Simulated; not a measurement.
Structure of liquid or glassy (it is in mid-quench) Hf₆Si₁₄O₄₀ (periodic cell): The frame is taken from the quench, at a set temperature of 2392 K (mean kinetic temperature of the ramp that ends there 2664 K), run with the CHGNet potential and a short-range wall. O atoms were pushed apart under 1.9 Å during the dynamics, to hinder bonds among them. The volume is set by the preparation, not predicted. It is a model cell: composition and starting density were chosen by hand, and all elements were melted together. The stretch lasted under a few ps.

```
CELL_PARAMETERS angstrom
      9.29554     0.00000     0.00000
      0.00000     9.29554     0.00000
      0.00000     0.00000     9.29554
ATOMIC_POSITIONS crystal
  Hf 0.99290 0.80375 0.45311
  Hf 0.03983 0.43463 0.55195
  Hf 0.03184 0.16381 0.80056
  Hf 0.90936 0.85062 0.09099
  Hf 0.53289 0.62223 0.12211
  Hf 0.78260 0.59656 0.77441
  Si 0.75725 0.07465 0.28304
  Si 0.70818 0.57850 0.40622
  Si 0.77797 0.21453 0.00486
  Si 0.44951 0.30919 0.97818
  Si 0.18518 0.53469 0.24826
  Si 0.14513 0.89628 0.90105
  Si 0.00474 0.49353 0.97920
  Si 0.71053 0.11171 0.62692
  Si 0.37963 0.77967 0.87319
  Si 0.40646 0.28096 0.64824
  Si 0.16950 0.10764 0.46016
  Si 0.49776 0.56203 0.63885
  Si 0.66195 0.88823 0.88301
  Si 0.25072 0.12436 0.11238
  O  0.38948 0.75024 0.06984
  O  0.61913 0.48241 0.28635
  O  0.38248 0.44020 0.59014
  O  0.87015 0.75129 0.62616
  O  0.82334 0.69000 0.34433
  O  0.72457 0.00234 0.99562
  O  0.67045 0.90908 0.26053
  O  0.19298 0.01538 0.79134
  O  0.37167 0.24761 0.12778
  O  0.74844 0.14828 0.44737
  O  0.34560 0.29685 0.82770
  O  0.09514 0.42167 0.36769
  O  0.70606 0.94481 0.72439
  O  0.32188 0.16952 0.52392
  O  0.19248 0.94140 0.06502
  O  0.20889 0.74554 0.83687
  O  0.17879 0.13939 0.27789
  O  0.87194 0.61097 0.02795
  O  0.48875 0.93149 0.86958
  O  0.35479 0.53745 0.25059
  O  0.12560 0.65725 0.53042
  O  0.83317 0.46372 0.54131
  O  0.58429 0.66172 0.51432
  O  0.63042 0.48137 0.72859
  O  0.91094 0.31874 0.95456
  O  0.93810 0.00376 0.26892
  O  0.51863 0.48976 0.97019
  O  0.14695 0.21176 0.98966
  O  0.57415 0.23191 0.63789
  O  0.61426 0.22175 0.90378
  O  0.14082 0.46391 0.08741
  O  0.07365 0.71350 0.21924
  O  0.67971 0.74613 0.95641
  O  0.96584 0.93327 0.91224
  O  0.07000 0.21830 0.57286
  O  0.09390 0.96071 0.51579
  O  0.84957 0.13480 0.74223
  O  0.43048 0.67126 0.75746
  O  0.74910 0.21688 0.18569
  O  0.99050 0.51493 0.79986
```

All values below come from PBE, scalar-relativistic without spin-orbit coupling (plane waves to 420 eV, PAW). Sampling: the zone centre alone; Fermi-Dirac width 0.1 eV; no spin polarisation.

Question: What static pressure (without the ions' kinetic part) does the frame have on this sampling and cutoff?

Answer: -2.23 GPa

Question: What forces act on the atoms?

Answer: 
```tsv
atom	Fx	Fy	Fz
Hf1	-2.08	-6.33	-0.97
Hf2	-0.81	4.61	2.34
Hf3	6.55	0.01	1.40
Hf4	-1.73	-2.03	6.75
Hf5	0.98	-1.27	3.99
Hf6	5.11	4.20	-1.30
Si7	0.72	-5.82	1.77
Si8	0.82	-0.91	0.29
Si9	-5.56	-2.21	0.45
Si10	3.09	1.27	-3.30
Si11	-2.76	2.15	-0.24
Si12	-0.84	1.04	-0.21
Si13	-1.48	-0.05	1.14
Si14	-0.69	-0.61	0.35
Si15	1.68	1.61	4.07
Si16	-0.22	-3.75	0.37
Si17	0.14	1.28	-0.80
Si18	1.11	1.57	-0.32
Si19	-3.36	8.17	-3.84
Si20	-6.41	-0.42	-0.13
O21	-1.06	1.46	-4.39
O22	1.48	1.77	0.78
O23	-0.37	1.29	-0.70
O24	-1.06	-1.67	2.20
O25	-0.42	-0.34	-0.29
O26	3.49	2.50	2.19
O27	1.38	3.22	-0.42
O28	-0.35	1.34	-1.60
O29	3.32	0.28	-1.55
O30	-0.22	-1.74	2.57
O31	1.50	-0.36	-1.43
O32	2.18	1.01	-5.33
O33	-1.06	0.81	-2.86
O34	1.52	0.69	1.68
O35	1.37	1.87	0.93
O36	-1.13	1.24	1.67
O37	0.86	-1.07	1.71
O38	2.22	-1.38	-1.46
O39	-2.91	-2.38	0.08
O40	0.15	0.54	0.04
O41	-0.71	-1.62	-0.58
O42	-1.33	1.13	-0.90
O43	-0.43	-1.93	0.77
O44	-2.78	-0.75	-1.05
O45	-1.02	-0.16	0.48
O46	-2.31	-0.92	-1.66
O47	-1.71	-4.21	0.61
O48	-0.21	-2.17	0.67
O49	0.65	-1.94	-0.19
O50	0.05	2.25	3.95
O51	-1.45	0.79	-1.61
O52	0.76	-0.86	0.59
O53	0.91	-5.37	0.82
O54	1.82	-0.45	-1.58
O55	-0.21	0.30	1.15
O56	3.23	4.22	0.35
O57	-4.09	1.72	-2.33
O58	1.86	-1.68	-2.27
O59	0.54	1.18	-3.27
O60	1.25	-1.13	0.40
```
(forces in eV/Å)
